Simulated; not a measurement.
Base system: Zr in the hcp (Mg type) structure (space group P6_3/mmc, No. 194; a = 3.2443 Å, c = 5.1580 Å; relaxed with 0.1 eV smearing). Axes: x lies along a and z along c of the hexagonal cell.

Calculations: plane-wave PAW DFT at the r2SCAN level (unnamed code 500 eV), no spin-orbit coupling.

Before the change:

- Shortest interatomic distance: 3.187 Å

Now apply this change: strain tensor (xx, yy, zz, yz, xz, xy) = (−0.71, −0.48, −0.12, −1.32, −0.82, +0.10) %; the atoms relax in the strained cell.

Predict the new energy relative to the base.

The energy rises by 3.5 meV/atom.

What does the calculation give for the shortest interatomic distance after the change?

The shortest interatomic distance drops by 0.050 Å, from 3.187 Å to 3.137 Å.

Whether these cells are dynamically stable was not tested. All final runs are without spin polarisation.
